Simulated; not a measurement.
Response to strain in TiN

Consider TiN in the rock salt structure (space group Fm-3m, No. 225; a = 4.248 Å; relaxed with 0.1 eV smearing). Axes: x, y, z lie along the cube axes.

Strains are applied to the cell and any free atomic positions relax; under biaxial strain the out-of-plane vector relaxes too; under stress the whole cell relaxes.

The values are results of Kohn–Sham DFT with the PBE functional, run with PAW and 420 eV plane waves, no SOC, not measurements.

Notes on the quantities. energy relative to the base: free energy F.

```json
[
 {"change": "base", "shortest interatomic distance": "2.124 Å", "energy relative to the base": "0 meV/atom"},
 {"change": "biaxial strain −4.81 %, plane normal [001], relaxed out of plane", "shortest interatomic distance": "?", "energy relative to the base": "+109 meV/atom"},
 {"change": "isotropic strain −1.33 %", "shortest interatomic distance": "2.096 Å", "energy relative to the base": "+14 meV/atom"},
 {"change": "uniaxial strain ε_zz = +1.11 %", "shortest interatomic distance": "2.124 Å", "energy relative to the base": "?"},
 {"change": "uniaxial stress, 5 GPa tension along x", "shortest interatomic distance": "2.120 Å", "energy relative to the base": "+1.5 meV/atom"},
 {"change": "uniaxial stress, 8 GPa compression along x", "shortest interatomic distance": "2.094 Å", "energy relative to the base": "+3.2 meV/atom"}
]
```

### Question
Some entries are withheld; estimate them.

### Answer

- biaxial strain −4.81 %, plane normal [001], relaxed out of plane, shortest interatomic distance: 2.022 Å
- uniaxial strain ε_zz = +1.11 %, energy relative to the base: +2.0 meV/atom

Beyond what the load breaks, stability against distortions was not tested. All final runs are without spin polarisation. An odd electron count without spin: TiN.
